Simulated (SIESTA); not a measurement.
SIESTA run on a (001) slab of KCl (cut from a parent of space group no. 225; 8 atoms in the cell): self-consistent single point.

Level of theory: GGA PBE, numerical atomic orbitals DZP, PseudoDojo PBE standard norm-conserving potentials (rewritten from UPF to PSML) run with SIESTA.

The change in words: vacuum of 6 angstrom (first run: 14 Å); Slab.DipoleCorrection: default → vacuum. Reference geometry:
```
CELL_PARAMETERS angstrom
      4.43436     0.00000     0.00000
     -4.43436     4.43436     0.00000
      0.00000     0.00000    23.40668
ATOMIC_POSITIONS crystal
  Cl 0.00000 0.50000 0.43302
  Cl 0.00000 0.00000 0.29906
  Cl 0.00000 0.50000 0.70094
  Cl 0.00000 0.00000 0.56698
  K  0.00000 0.00000 0.43302
  K  0.00000 0.50000 0.29906
  K  0.00000 0.00000 0.70094
  K  0.00000 0.50000 0.56698
```

Reference input (self-consistent single point, DFT, GGA PBE, numerical atomic orbitals DZP, PseudoDojo PBE standard norm-conserving potentials (rewritten from UPF to PSML)): XC.functional = GGA; XC.authors = PBE; potentials = PseudoDojo PBE standard; PAO.BasisSize = DZP; PAO.EnergyShift = 0.01 Ry; MeshCutoff = 400 Ry; kgrid.MonkhorstPack = 7 7 1; OccupationFunction = FD; ElectronicTemperature = 20 meV; MaxSCFIterations = 150; SCF.Mixer.Method = Pulay; SCF.Mixer.Weight = 0.2. This run's input differs from it in these lines:

```diff
@@ -14,3 +14,3 @@
     -8.379724048    8.379724048    0.000000000
-     0.000000000    0.000000000   44.232210907
+     0.000000000    0.000000000   29.114398131
 %endblock LatticeVectors
@@ -18,10 +18,10 @@
 %block AtomicCoordinatesAndAtomicSpecies
-    -4.189862024    4.189862024   19.153299270  1
-     0.000000000    0.000000000   13.228084994  1
-    -4.189862024    4.189862024   31.004125913  1
-     0.000000000    0.000000000   25.078734708  1
-     0.000000000    0.000000000   19.153299270  2
-    -4.189862024    4.189862024   13.228084994  2
-     0.000000000    0.000000000   31.004125913  2
-    -4.189862024    4.189862024   25.078734708  2
+    -4.189862024    4.189862024   11.594401454  1
+     0.000000000    0.000000000    5.669184718  1
+    -4.189862024    4.189862024   23.445213412  1
+     0.000000000    0.000000000   17.519821990  1
+     0.000000000    0.000000000   11.594401454  2
+    -4.189862024    4.189862024    5.669184718  2
+     0.000000000    0.000000000   23.445213412  2
+    -4.189862024    4.189862024   17.519821990  2
 %endblock AtomicCoordinatesAndAtomicSpecies
@@ -40,2 +40,3 @@
 ElectronicTemperature        20.0 meV
+Slab.DipoleCorrection        vacuum
```

The program printed (abridged):

```
        iscf     Eharris(eV)        E_KS(eV)     FreeEng(eV)     dDmax    Ef(eV) dHmax(eV)
   scf:    1    -5076.220221    -5065.891131    -5065.891131  0.473236 -5.082713  2.363747
   scf:    2    -5066.680277    -5066.309564    -5066.309564  0.047979 -5.417471  1.667524
   scf:    3    -5066.713703    -5066.573284    -5066.573284  0.083441 -6.068905  0.424164
   scf:    4    -5066.595692    -5066.587238    -5066.587238  0.025457 -6.314666  0.087936
   scf:    5    -5066.587566    -5066.587826    -5066.587826  0.007048 -6.320964  0.039358
   scf:    6    -5066.588200    -5066.588134    -5066.588134  0.005384 -6.334847  0.025067
   scf:    7    -5066.588230    -5066.588191    -5066.588191  0.002802 -6.323163  0.003064
   scf:    8    -5066.588192    -5066.588192    -5066.588192  0.000137 -6.323826  0.001999
   scf:    9    -5066.588193    -5066.588192    -5066.588192  0.000296 -6.322312  0.000144
   scf:   10    -5066.588192    -5066.588192    -5066.588192  0.000006 -6.322281  0.000085
SCF Convergence by DM+H criterion
max |DM_out - DM_in|         :     0.0000060481
max |H_out - H_in|      (eV) :     0.0000845145
SCF cycle converged after 10 iterations

Using DM_out to compute the final energy and forces

siesta: E_KS(eV) =            -5066.5882

siesta: E_KS - E_eggbox =     -5066.5882

siesta: Atomic forces (eV/Ang):
     1   -0.000000   -0.000000   -0.009579
     2   -0.000000    0.000000   -0.193263
     3   -0.000000   -0.000000    0.193160
     4    0.000000   -0.000000    0.009660
     5   -0.000000   -0.000000   -0.015501
     6    0.000000   -0.000000   -0.053924
     7   -0.000000   -0.000000    0.053827
     8   -0.000000    0.000000    0.015607
   Tot   -0.000000   -0.000000   -0.000013
   Max    0.193263
   Res    0.058143    sqrt( Sum f_i^2 / 3N )
   Max    0.193263    constrained

   [... lines left out ...]
siesta: FreeEng =     -5066.588192
siesta: Cell volume =        302.949786 Ang**3
siesta:           3.80669010         -0.42981919  kBar
   [... lines left out ...]
              0.146

mulliken: Qtot =       64.000

Mulliken Atomic Populations:
Atom #   charge [q] valence [e]  Species
     1    -0.228311    7.228311  Cl
     2    -0.272599    7.272599  Cl
     3    -0.272594    7.272594  Cl
     4    -0.228305    7.228305  Cl
     5     0.168723    8.831277  K
     6     0.332189    8.667811  K
     7     0.332183    8.667817  K
     8     0.168714    8.831286  K
 Total    -0.000000
```

The run converged in 10 iterations. Against the reference run the free energy drops by 8.0 meV/atom, the largest force goes from 0.157 to 0.193 eV/Å and the gap on the mesh goes from 4.939 to 4.492 eV. The slab is symmetric and has no net dipole, so these shifts are artefacts of the thin vacuum, which lets periodic images interact, and not the work of the dipole correction.

The starting cell has typed, rounded lattice constants, without a prior relaxation at this level. The slab is cut from that crystal, and its faces are unrelaxed. Its lattice was rescaled by up to half a per cent. Spin polarisation is off, as suits this closed-shell salt; a gap of a slab can lie between surface states. Values carry the incompleteness of an atom-centred basis. The basis of the alkali or alkaline-earth atoms may lack their empty d shell, which can raise the gap.

Cost on one core of a shared machine: roughly 80 s.
